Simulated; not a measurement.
The reference is AlCo in the CsCl type structure (space group Pm-3m, No. 221; a = 2.852 Å; non-magnetic).

Structures relaxed with DFT with PBE, PAW potentials and a 420 eV plane-wave cutoff, no spin-orbit coupling.

Base:

Simulated powder pattern, Co Kα, λ = 1.79026 Å (kinematic, ideal powder, no thermal factors, no anomalous dispersion; the 14 strongest lines at most, above 2 %, up to 2θ = 90°):

```tsv
2θ (°)	I/Imax (%)	hkl
36.58	22	(100)
52.70	100	(110)
65.86	5.0	(111)
77.76	15	(200)
89.14	6.1	(210)
```

It is then changed as follows: Sn takes the place of Co on all its sites, then cell and atoms are relaxed.

Where do the lines fall after the change?


Simulated powder pattern, Co Kα, λ = 1.79026 Å (kinematic, ideal powder, no thermal factors, no anomalous dispersion; the 14 strongest lines at most, above 2 %, up to 2θ = 90°):

```
2θ (°)  I/Imax (%)    hkl
------  ----------  -----
29.08           50  (100)
41.59          100  (110)
51.55           14  (111)
60.28           17  (200)
68.30           19  (210)
75.90           35  (211)
```

The indices refer to each structure's own conventional cell; one index is shown for lines that coincide.

No phonon test of stability was made. As relaxed here, AlSn is a hypothetical phase, not in the database extracts checked. Starting moments died away, wholly or in part, for the base; another magnetic solution may exist. All final runs are without spin polarisation.
